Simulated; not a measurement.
An input (PBE, PAW, cutoff 420 eV, without spin-orbit coupling):

Input:
```yaml
crystal:
  lattice:
    - [2.0785917874, 1.200075528, 7.2213908371]
    - [-2.0785917874, 1.200075528, 7.2213908371]
    - [0, -2.400151056, 7.2213908371]
  atoms:
    - { symbol: Tl, position: [0.5, 0.5, 0.5] }
    - { symbol: Bi, position: [0, 0, 0] }
    - { symbol: S, position: [0.2631639497, 0.2631639497, 0.2631639497] }
    - { symbol: S, position: [0.7368360503, 0.7368360503, 0.7368360503] }
basis: { ecutwfc: 420, ecutrho_ratio: 4, xc_grid: 2, fft_grid_basis: typed }
kpoints: { mp_grid: { grid: [9, 9, 9] } }
hamiltonian:
  xc: pbe
  dispersion: none
  pseudopotentials: { kind: paw }
scf: { occupations: { method: fermi_dirac, width: 0.05 }, convergence: { dr2_threshold: 0.0000000004 } }
relax: { f_tol: 0.005, max_steps: 50 }
output: { forces: true, stress: true }
checkpoint: { write: state.ck, write_every: 1000 }
```

**Question.** Which symmetry and how many k-points will the program report, and about how many plane waves at Γ?

**Answer.** Space group R-3m (ITA 166) with 12 operations, k-points 85 of 729, and 2077 plane waves at Γ.

**Question.** And the final pressure?

**Answer.** 1.24 GPa (compression positive).

The cells carry an imposed strain or load. No phonon test of stability was made. The cell was made from TlBiS2 (space group R-3m, No. 166) by this change: uniaxial strain ε_zz = −3.00 %.
